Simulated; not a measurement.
H on the 1x1 (100) surface of beta Ga2O3 (cut with top plane Ga + 2 O), one in a 1x1 cell, energies for each (18.1 Å²). Energies are against ½ H2(g), without zero-point or thermal terms; each row is named by its start (#2, #3: further inequivalent places of a kind). No converged result for: 1 more start.

Host crystal: beta Ga2O3, with a band gap (PBE, scalar-relativistic without spin-orbit coupling).

The numbers are results of PBE (plane waves to 420 eV, PAW), not measurements.

Set-up: 21 atoms, 10.2 Å thick at the start under the adsorbate (thin: gaps and levels are the slab's own); mesh 6x4x1; 0.01 eV smearing; dipole correction on; 10 atoms held, the rest relaxed; each run with such symmetry as its start has; spin-polarised, no spin-orbit, no U, no dispersion correction.

A negative adsorption energy means that the adsorbate is more stable on the surface than in its reference. Starts that drift may end in the same place. Heights count from the host atoms within 0.3 Å of the top one. Moments of ungapped slabs depend on the mesh.

| starting site | E_ads (eV) | height (Å) | nearest host atom (Å) | bonded to | change of the vacuum step (eV) | lateral drift (Å) | moment (μB) |
|---|---|---|---|---|---|---|---|
| top O | 0.86 | 1.00 | O 0.98 | O | -1.67 | 0.4 | 0.1 |
| top O #2 | 0.87 | 1.06 | O 0.98 | O | -1.65 | 0.4 | 0.1 |
| top Ga | 2.17 | 1.74 | Ga 1.88 | Ga | -0.36 | 0.0 | 1.0 |
| hollow Ga-O-O over Ga at depth 3.2 Å | 2.17 | 1.73 | Ga 1.88 | Ga | -0.34 | 1.3 | 1.0 |
| hollow Ga over Ga at depth 9.3 Å | [?] | 0.49 | O 1.58 | Ga | -0.57 | 0.1 | 0.1 |

What belongs in the gaps?


- hollow Ga over Ga at depth 9.3 Å, E_ads (eV): 2.11
